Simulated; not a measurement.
Adsorption energy and surface dipole of O2 on monolayer 1T SnS2, one in a 2x2 cell, started at the site 'top S', worked from the runs' numbers; total energies count from the potentials' own zero.

Host crystal: monolayer 1T SnS2, with a band gap (PBE, scalar-relativistic without spin-orbit coupling).

The numbers are results of PBE with D3(BJ) dispersion (plane waves to 420 eV, PAW), not measurements.

Set-up: 14 atoms; mesh 3x3x1; 0.01 eV smearing; dipole correction on; 1 atoms held, the rest relaxed; no symmetry held; spin-polarised from one start with parallel moments (other orders not tried), ending with about 2.0 μB a cell; orders that need a larger cell were not tried, no spin-orbit, no U. At the end no host atom lies within bonding distance. In D3-corrected PBE it is, or lies within 0.03 eV of, the lowest of the starts that converged.

| quantity | value |
|---|---|
| slab with the adsorbate | -32450.636 eV |
| clean slab, same cell and mesh | -31320.622 eV |
| reference, O2(g) | -1129.944 eV |
| area of the cell | 47.45 Å² |
| change of the step from the bottom to the top vacuum level | -0.018 eV |

**Question.** What is the adsorption energy against this reference?

**Answer.** E(slab + adsorbate) − E(slab) − E(reference) = -0.07 eV, so in this state the adsorbate is more stable than in the reference, at a coverage of 2.11 a nm².
